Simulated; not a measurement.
We look at the energy of one form of Li6PS5F over another. The value is E(A) − E(B), in meV per atom.

A: Li6PS5F (F-43m), 13 atoms in the cell; this is a structure built by hand that this text hasn't matched to a measured one, k-point mesh 6×6×6 on the run's own vectors.
```
Li6FPS5
1.0
    0.00000     4.90592     4.90592
    4.90592     0.00000     4.90592
    4.90592     4.90592     0.00000
P S F Li
1 5 1 6
Direct
  0.50000   0.50000   0.50000
  0.61995   0.61995   0.61995
  0.14014   0.61995   0.61995
  0.61995   0.61995   0.14014
  0.61995   0.14014   0.61995
  0.00000   0.00000   0.00000
  0.25000   0.25000   0.25000
  0.03251   0.46749   0.03251
  0.03251   0.03251   0.46749
  0.46749   0.03251   0.03251
  0.46749   0.46749   0.03251
  0.03251   0.46749   0.46749
  0.46749   0.03251   0.46749
```

B: Li6PS5F (F-43m), 13 atoms in the cell; this is a structure built by hand that this text hasn't matched to a measured one, k-point mesh 6×6×6 on the run's own vectors.
```xyz
13
Lattice="0.0000 5.1139 5.1139 5.1139 0.0000 5.1139 5.1139 5.1139 0.0000" Properties=species:S:1:pos:R:3 pbc="T T T"
P      5.1139     5.1139     5.1139
S      6.3036     6.3036     6.3036
S      6.3036     3.9243     3.9243
S      3.9243     3.9243     6.3036
S      3.9243     6.3036     3.9243
F      0.0000     0.0000     0.0000
S      2.5570     2.5570     2.5570
Li     2.5570     0.2391     2.5570
Li     2.5570     2.5570     0.2391
Li     0.2391     2.5570     2.5570
Li     2.5570     2.5570     4.8748
Li     4.8748     2.5570     2.5570
Li     2.5570     4.8748     2.5570
```

All numbers come from an electronic-structure code, plane waves with PAW, the program's default PAW set, cutoff 420 eV, 500 eV for r2SCAN. The structures are at rest with PBE; other levels are single points on them. HSE06 runs on coarser k-point meshes, mended by the PBE difference between the two meshes. Neutral cells; Fermi-Dirac smearing of at most 0.05 eV in the solids, energies taken to zero width. The lattices are those relaxed with PBE, so at other levels the solids can be strained, which adds to the spread. A dispersion term (D3(BJ), or D4 for r2SCAN) was computed beside these levels and is taken off wherever the name lacks it. Static lattices, no vibrational contributions. Both cells keep the full F-43m symmetry, with Li on ideal ordered sites and no random displacement before relaxing, so either may be a saddle point that would relax lower once the symmetry is broken. No structure search was made.

Question: What is the computed value (PBE)?

Answer: 69 meV/atom for A less B, so Li6PS5F (F-43m) (B) lies lower.

Question: What do the other levels give, and how wide is the spread?

Answer: 
```tsv
Functional	value (meV/atom)	less PBE
r2SCAN	61	-8
HSE06	74	5
```

The levels span 13 meV/atom, from r2SCAN (61) to HSE06 (74).
